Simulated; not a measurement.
Start of a relaxation of (GaP)11/(GaAs)3 zinc blende (110) superlattice on GaP:

```yaml
crystal:
  lattice:
    - [3.89389, 0.00000, 0.00000]
    - [0.00000, 5.50491, 0.00000]
    - [0.00000, 0.00000, 27.68972]
  atoms:
    - { symbol: Ga, position: [0.00000, 0.00000, 0.00000] }
    - { symbol: P, position: [0.50000, 0.25000, 0.00000] }
    - { symbol: Ga, position: [0.50000, 0.50000, 0.07031] }
    - { symbol: P, position: [0.00000, 0.75000, 0.07031] }
    - { symbol: Ga, position: [0.00000, 0.00000, 0.14063] }
    - { symbol: P, position: [0.50000, 0.25000, 0.14063] }
    - { symbol: Ga, position: [0.50000, 0.50000, 0.21094] }
    - { symbol: P, position: [0.00000, 0.75000, 0.21094] }
    - { symbol: Ga, position: [0.00000, 0.00000, 0.28125] }
    - { symbol: P, position: [0.50000, 0.25000, 0.28125] }
    - { symbol: Ga, position: [0.50000, 0.50000, 0.35156] }
    - { symbol: P, position: [0.00000, 0.75000, 0.35156] }
    - { symbol: Ga, position: [0.00000, 0.00000, 0.42188] }
    - { symbol: P, position: [0.50000, 0.25000, 0.42188] }
    - { symbol: Ga, position: [0.50000, 0.50000, 0.49219] }
    - { symbol: P, position: [0.00000, 0.75000, 0.49219] }
    - { symbol: Ga, position: [0.00000, 0.00000, 0.56250] }
    - { symbol: P, position: [0.50000, 0.25000, 0.56250] }
    - { symbol: Ga, position: [0.50000, 0.50000, 0.63282] }
    - { symbol: P, position: [0.00000, 0.75000, 0.63282] }
    - { symbol: Ga, position: [0.00000, 0.00000, 0.70313] }
    - { symbol: P, position: [0.50000, 0.25000, 0.70313] }
    - { symbol: Ga, position: [0.50000, 0.50000, 0.77604] }
    - { symbol: As, position: [0.00000, 0.75000, 0.77604] }
    - { symbol: Ga, position: [0.00000, 0.00000, 0.85156] }
    - { symbol: As, position: [0.50000, 0.25000, 0.85156] }
    - { symbol: Ga, position: [0.50000, 0.50000, 0.92708] }
    - { symbol: As, position: [0.00000, 0.75000, 0.92708] }
```

Calculation: PBE (plane waves to 420 eV, PAW). No spin–orbit coupling. Its k-point mesh 8×6×1, Fermi–Dirac width 0.01 eV.

Held fixed: cell quantities a, b, angles; free forces relaxed under 0.02 eV/Å.

### Question
What does it relax into, and how much energy is released?

### Answer
The energy falls by 0.102 eV, and the end has space group Pmm2, which the start had and the run cannot lower.

```yaml
crystal:
  lattice:
    - [3.89389, 0.00000, 0.00000]
    - [0.00000, 5.50491, 0.00000]
    - [0.00000, 0.00000, 27.65513]
  atoms:
    - { symbol: Ga, position: [0.00000, 0.00358, 0.00048] }
    - { symbol: P, position: [0.50000, 0.25021, 0.99957] }
    - { symbol: Ga, position: [0.50000, 0.50229, 0.06974] }
    - { symbol: P, position: [0.00000, 0.75112, 0.07024] }
    - { symbol: Ga, position: [0.00000, 0.00174, 0.14050] }
    - { symbol: P, position: [0.50000, 0.25167, 0.14020] }
    - { symbol: Ga, position: [0.50000, 0.50153, 0.21068] }
    - { symbol: P, position: [0.00000, 0.75154, 0.21082] }
    - { symbol: Ga, position: [0.00000, 0.00158, 0.28119] }
    - { symbol: P, position: [0.50000, 0.25159, 0.28113] }
    - { symbol: Ga, position: [0.50000, 0.50154, 0.35156] }
    - { symbol: P, position: [0.00000, 0.75156, 0.35156] }
    - { symbol: Ga, position: [0.00000, 0.00158, 0.42194] }
    - { symbol: P, position: [0.50000, 0.25159, 0.42200] }
    - { symbol: Ga, position: [0.50000, 0.50153, 0.49245] }
    - { symbol: P, position: [0.00000, 0.75154, 0.49231] }
    - { symbol: Ga, position: [0.00000, 0.00174, 0.56263] }
    - { symbol: P, position: [0.50000, 0.25167, 0.56293] }
    - { symbol: Ga, position: [0.50000, 0.50229, 0.63338] }
    - { symbol: P, position: [0.00000, 0.75112, 0.63289] }
    - { symbol: Ga, position: [0.00000, 0.00358, 0.70265] }
    - { symbol: P, position: [0.50000, 0.25021, 0.70355] }
    - { symbol: Ga, position: [0.50000, 0.48694, 0.77554] }
    - { symbol: As, position: [0.00000, 0.75044, 0.77623] }
    - { symbol: Ga, position: [0.00000, 0.98785, 0.85156] }
    - { symbol: As, position: [0.50000, 0.25060, 0.85156] }
    - { symbol: Ga, position: [0.50000, 0.48694, 0.92759] }
    - { symbol: As, position: [0.00000, 0.75044, 0.92690] }
```
